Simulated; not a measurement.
**HgSe: element substitutions**

The parent structure is HgSe in the zinc blende structure (space group F-43m, No. 216; a = 6.133 Å).

Each row replaces one element on all its sites; cell and atoms are relaxed.

Computed with PBEsol (plane waves to 420 eV, PAW, spin-orbit coupling left out).

**Question.** Only one of these has a band gap. Which?
A) Hg → Tl
B) Hg → Pb
C) Hg → Pt

**Answer.** B, Hg → Pb. Computed: Hg → Pt: zero; Hg → Pb: 0.47 eV; Hg → Tl: zero

With Hg and Pb present, leaving out spin-orbit coupling can change the band edges. No phonon test of stability was made. As relaxed here, PtSe, PbSe and TlSe are hypothetical phases, not in the database extracts checked. The final runs are not spin-polarised. An odd electron count without spin: TlSe. PtSe has a high density of states at the Fermi level and may be magnetic at this level. The zero or small gap of HgSe can change with the level of theory.

The program is an electronic-structure code.
